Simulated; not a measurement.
**Response to strain in Cs2AgBiBr6**

Consider Cs2AgBiBr6 (space group Fm-3m, No. 225; a = 11.479 Å). Axes: x, y, z lie along the cube axes.

Strains are applied to the cell and any free atomic positions relax.

Method: PBE, no SOC.

Notes on the quantities. energy relative to the base: free energy F.

```csv
change,hole mass,energy relative to the base,largest internal atomic displacement
base,"0.21 mₑ along k, 0.82 mₑ across (at X)",0 meV/atom,–
uniaxial strain ε_zz = +0.75 %,"0.21 mₑ along x, 0.68 mₑ along y, 0.96 mₑ along z (at X)",+0.2 meV/atom,0.015 Å
uniaxial strain ε_zz = +1.50 %,"0.21 mₑ along x, 0.60 mₑ along y, 1.1 mₑ along z (at X)",+0.8 meV/atom,0.032 Å
uniaxial strain ε_zz = +2.25 %,"0.21 mₑ along x, 0.53 mₑ along y, 1.3 mₑ along z (at X)",+1.7 meV/atom,0.049 Å
uniaxial strain ε_zz = +3.00 %,"0.22 mₑ along x, 0.48 mₑ along y, 1.6 mₑ along z (at X)",+2.8 meV/atom,0.068 Å
```

With Bi present, leaving out spin-orbit coupling can change the band edges. The levels and masses belong to the bands next to the band gap. Effective masses come from finite differences of ±0.01 Å⁻¹. Along k means along the line from Γ to the band edge. Stability against distortions was not tested.
